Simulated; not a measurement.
Consider Ge2Sb2Te5 in the ordered Kooi stacking (layers Te-Sb-Te-Ge-Te-Ge-Te-Sb-Te; space group P-3m1, No. 164; a = 4.293 Å, c = 17.634 Å).

Level of theory: PBE (plane waves to 420 eV, PAW, scalar-relativistic without spin-orbit coupling).

One change was made to it. Results:

The lattice parameter a shrinks by 0.5495 Å (4.293 Å → 3.744 Å); the c/a ratio goes up by 0.369, from 4.107 to 4.476; the band gap goes from 0.53 eV to zero.

Question: Which change produced these results?
A) pressure 22.5 GPa
B) pressure 2.1 GPa
C) pressure 0.9 GPa
D) pressure 4.5 GPa
E) pressure 9 GPa

Answer: A, pressure 22.5 GPa. For comparison, the lattice parameter a in the other runs: pressure 4.5 GPa gives 4.183 Å; pressure 2.1 GPa gives 4.240 Å; pressure 0.9 GPa gives 4.270 Å; pressure 9 GPa gives 4.085 Å.

The mesh was chosen for an insulator and is coarse for the gapless case. Spin-orbit coupling, missing from the scalar runs, can matter with Sb and Te. Load acts through the strain it causes; cell and atoms are relaxed under it. No phonon test of stability was made. Competing high-pressure phases were not computed. All final runs are without spin polarisation. A zero or small gap of Ge2Sb2Te5 under pressure 4.5 GPa, Ge2Sb2Te5 under pressure 2.1 GPa, Ge2Sb2Te5 under pressure 0.9 GPa and Ge2Sb2Te5 under pressure 9 GPa can be the functional's error rather than a property of the material.

The program is a quantum-chemistry and plane-wave code.
